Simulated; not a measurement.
The parent structure is SnSe2 in the rutile structure (space group P4_2/mnm, No. 136; a = 6.415 Å, c = 3.995 Å). Axes: x, y, z lie along a, b, c of the conventional cell.

Now apply this change: the cell is stretched by 0.48 % along y with no lateral relaxation; the atoms relax in the strained cell.

Levels (PAW): PBEsol (420 eV, no SOC); PBEsol+SOC (420 eV, noncollinear with spin-orbit coupling).

The geometry is relaxed with PBEsol.

```
Item                     Value
--------------------  --------
PBEsol band gap           zero
PBEsol gap character    absent
PBEsol pressure       -2.6 GPa
```

With PBEsol+SOC at the same geometry, the band gap goes from zero to under 0.05 eV (uncertain: the edges found look like a band crossing or inverted bands); the gap character changes from absent to indirect, k = (0.143, 0, 0) in the run's primitive reciprocal basis → Γ–Z (20 % along); the pressure stays essentially unchanged (-2.6 GPa against -2.5 GPa).

Some levels are single points on a geometry relaxed with another level. The spin-orbit shifts are approximate. Without a gap, the k-mesh and 0.05 eV smearing of these runs leave anisotropic stresses uncertain by several tenths of a GPa, and small strain energies with them. Each relaxation kept the symmetry of its starting cell; stability was not tested. Under uniaxial strain ε_yy = +0.48 % the cell ends below the base's energy or with stress of the wrong sign: the atoms slid into a distortion or the cell is elastically unstable, so the base is not a stable minimum at this level. SnSe2 in this structure type is a model phase that may not exist. Whether a small gap is open or closed can change with the level of theory. k-point labels follow each cell's own Brillouin zone.
